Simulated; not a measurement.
A computed series for KZnF3: response to strain

Consider KZnF$_{3}$ in the cubic perovskite structure (space group Pm-3m, No. 221; a = 4.127 Å). Axes: x, y, z lie along the cube axes.

Strains are applied to the cell and any free atomic positions relax; under biaxial strain the out-of-plane vector relaxes too.

The values are results of Kohn–Sham DFT with the PBE functional, run with PAW and 420 eV plane waves, without spin-orbit coupling, not measurements.

Notes on the quantities. energy relative to the base: free energy F.

```tsv
biaxial strain, plane normal [111], relaxed out of plane (%)	energy relative to the base (meV/atom)
0	0.0
0.5	?
1	1.0
1.5	2.3
2	4.1
2.5	6.3
```

Task: Fit ΔE = Aε² + Bε³ (ε in %) to the rows shown and predict the withheld row.

Result: Least squares on the printed values gives A = 1.05 and B = -0.015 meV/atom (largest residual 0.0 meV/atom); this predicts 0.3 meV/atom, and the run gives 0.3 meV/atom, in agreement.

Stability against distortions was not tested. Many cubic perovskites are stable only at high temperature; tilts and polar distortions were not tested.
